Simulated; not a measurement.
Bi2Te3: tensor shear ε_xy = −2.47 %

Consider Bi$_{2}$Te$_{3}$ in the Bi2Te3 type structure (space group R-3m, No. 166; a = 4.3945 Å, c = 31.3843 Å (hexagonal axes)). Axes: x lies along a and z along c of the hexagonal cell.

It is then changed as follows: a pure shear with ε_xy = ε_yx = -0.0247, atoms relaxed at fixed cell.

Computed with DFT with r2SCAN+rVV10, PAW potentials and a 500 eV plane-wave cutoff, scalar-relativistic without spin-orbit coupling. Settings: 9×9×9 k-points, 0.05 eV Fermi–Dirac smearing.

- Volume per atom = 34.97 Å³ (base 34.99 Å³)
- Space group = P-1 (No. 2) (base R-3m (No. 166))
- Shortest interatomic distance = 3.038 Å (base 3.061 Å)
- Energy relative to the base (free energy F) = +6.9 meV/atom
- Pressure (mean of the normal stresses, compression positive) = 0.08 GPa (base 0.00 GPa)
- Band gap = 0.51 eV (base 0.68 eV)
- Gap character = direct at Γ (base direct at Γ)
- Valence-band top at Γ (three highest levels, from the VBM) = 0.00, -0.77, -1.02 eV (base 0.00, -0.85, -0.85 eV)
- Largest internal atomic displacement = 0.070 Å
- Stress (xx, yy, zz, yz, xz, xy; compression positive) = (0.05, 0.09, 0.10, -0.05, -0.53, 1.27) GPa

Cost of the whole job for the changed cell (relaxation, final SCF and bands): roughly 60 core-minutes.

With Bi and Te present, leaving out spin-orbit coupling can change the band edges. The cells carry an imposed strain or load. No phonon test of stability was made. Labels are those of the standard path for the cell's own space group.
